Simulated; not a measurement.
For HgTe (P3₂21, No. 154, 6 atoms in the cell; start mp-1071269; cinnabar type, which HgTe takes under pressure, relaxed here at zero pressure; the ground state is zincblende), PBE (PAW) gives:

- lattice parameter a: 4.736 Å
- lattice parameter c: 10.403 Å

### Question
What does PBE-D3(BJ) (plane waves, PAW) give for the same quantities?

### Answer

- lattice constant a: 4.521 Å (shrinks by 4.5 %)
- lattice parameter c: 10.254 Å (drops by 1.4 %)

Changes are worked out from the printed values.

Unless a cell is named, each level is at its own relaxed cell (PBE 33.67, PBE-D3(BJ) 30.26 Å³/atom).

Levels without +SOC leave out spin–orbit coupling, which shifts energies and cells of such heavy elements.

Caveats: the relaxation could not lower the start's symmetry, so the cell can be a saddle point above a distorted one (PBE, PBE-D3(BJ)). The program's density-functional and Hartree–Fock values are scalar-relativistic unless marked +SOC, with PAW data made under PBE.

A start named mp-… is a Materials Project structure, which need not be a measured phase.
